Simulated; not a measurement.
# GaN: B on a Ga site, symmetric start

Base system: a 16-atom supercell of GaN in the wurtzite structure (space group P6_3mc, No. 186; a = 3.183 Å, c = 5.184 Å) at its relaxed geometry.

Perturbation: one Ga atom is replaced by B, atoms relaxed at fixed cell.

Computed with Kohn–Sham DFT with the r2SCAN functional, run with PAW and 500 eV plane waves, scalar-relativistic without spin-orbit coupling. Settings: 6×6×6 k-points, 0.01 eV Fermi–Dirac smearing.

The pressure goes from zero to -13.0 GPa and the energy gained by relaxation comes out as 1.74 eV. The largest displacement of a host atom from its site in the perfect cell is 0.31 Å and the mean distance from the defect site to its nearest host atoms falls by 0.25 Å to 1.70 Å.

The magnetic state is the one reached from the starting moments; the real material's order can differ, and small cells can't hold many antiferromagnetic ones. In so small a cell the defect repeats every few ångströms: this is an ordered compound, not a dilute defect. The defect started on the symmetric site and kept its symmetry, so it may sit on a saddle. Seeded moments were not kept for B on a Ga site. The defect cell is spin-polarised and ends with 0.0 μB.
